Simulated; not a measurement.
The parent structure is TaC in the rock salt structure (space group Fm-3m, No. 225; a = 4.4759 Å; relaxed with 0.1 eV smearing). Axes: x, y, z lie along the cube axes.

Level of theory: PBE, PAW, cutoff 420 eV, spin-orbit coupling left out.

Base values:

The pressure comes out as 0.0 GPa.

One thing is altered: compressive biaxial strain of 4.86 % in the plane normal to [111], as in epitaxy on a mismatched substrate; the out-of-plane cell vector and the atoms relax.

How does this affect the pressure and energy relative to the base?

The pressure (mean of the normal stresses, compression positive) goes from zero to 23.6 GPa; the energy goes up by 113 meV/atom.

Stability against distortions was not tested. The final runs are not spin-polarised. An odd electron count without spin: TaC.
